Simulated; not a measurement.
**MoSi2, response to strain**

The reference is MoSi$_{2}$ (space group I4/mmm, No. 139; a = 3.2168 Å, c = 7.8746 Å; relaxed with 0.1 eV smearing). Axes: x, y, z lie along a, b, c of the conventional cell.

Strains are applied to the cell and any free atomic positions relax; under biaxial strain the out-of-plane vector relaxes too.

Method: PBE, no spin-orbit coupling.

Notes on the quantities. pressure: mean of the normal stresses, compression positive; energy relative to the base: free energy F.

| variant | shortest interatomic distance | pressure | energy relative to the base | space group |
|---|---|---|---|---|
| base | 2.597 Å | 0.0 GPa | 0 meV/atom | I4/mmm (No. 139) |
| biaxial strain +0.84 %, plane normal [001], relaxed out of plane | 2.588 Å | -2.5 GPa | +2.8 meV/atom | I4/mmm (No. 139) |
| biaxial strain +3.64 %, plane normal [001], relaxed out of plane | 2.560 Å | -9.7 GPa | +48 meV/atom | I4/mmm (No. 139) |
| uniaxial strain ε_xx = +0.47 % | 2.597 Å | -0.9 GPa | +0.4 meV/atom | Immm (No. 71) |
| uniaxial strain ε_xx = +1.91 % | 2.594 Å | -3.5 GPa | +5.8 meV/atom | Immm (No. 71) |
| uniaxial strain ε_xx = +5.48 % | 2.587 Å | -9.1 GPa | +45 meV/atom | Immm (No. 71) |

Whether these cells are dynamically stable was not tested. All final runs are without spin polarisation.
